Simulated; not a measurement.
CsCl-type ZrRu, treated with PBE-D3(BJ) (plane waves, PAW).

Run with plane-wave cutoff 500 eV, no spin polarisation, scalar-relativistic PAW data made under PBE.

Computed at the level's own relaxed cell.

Question: Predict the volume per atom and equilibrium lattice constant a.

Answer: 
volume per atom: 16.95 Å³/atom
equilibrium lattice constant a: 3.237 Å

Static lattice: no zero-point or thermal effects.

Cost on a shared machine: around 27 core-seconds (rough).

The program is an electronic-structure code.
